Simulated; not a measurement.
# ZrS2, response to strain

The reference is ZrS$_{2}$ in the CdI2 type structure (space group P-3m1, No. 164; a = 3.6348 Å, c = 5.7196 Å; layered, stacked along the Cartesian z axis). Axes: x lies along a and z along c of the hexagonal cell.

Strains are applied to the cell and any free atomic positions relax; under biaxial strain the out-of-plane vector relaxes too.

Calculations: unnamed code, PBE-D3(BJ), PAW, cutoff 420 eV, without spin-orbit coupling.

| change | shortest interatomic distance | ratio −ε⊥/ε∥ |
|---|---|---|
| base | 2.557 Å | – |
| biaxial strain −3.00 %, plane normal [001], relaxed out of plane | ? | ? |
| biaxial strain −2.50 %, plane normal [001], relaxed out of plane | 2.539 Å | 0.35 |
| biaxial strain −2.00 %, plane normal [001], relaxed out of plane | 2.542 Å | 0.36 |
| biaxial strain −0.50 %, plane normal [001], relaxed out of plane | 2.553 Å | – |
| biaxial strain +0.50 %, plane normal [001], relaxed out of plane | 2.560 Å | – |
| biaxial strain +1.00 %, plane normal [001], relaxed out of plane | 2.564 Å | 0.39 |
| biaxial strain +2.00 %, plane normal [001], relaxed out of plane | 2.572 Å | 0.41 |
| biaxial strain +2.50 %, plane normal [001], relaxed out of plane | 2.576 Å | 0.42 |
| biaxial strain +3.00 %, plane normal [001], relaxed out of plane | 2.580 Å | 0.43 |

Complete the table.


- biaxial strain −3.00 %, plane normal [001], relaxed out of plane, shortest interatomic distance: 2.535 Å
- biaxial strain −3.00 %, plane normal [001], relaxed out of plane, ratio −ε⊥/ε∥: 0.34

Stability against distortions was not tested.
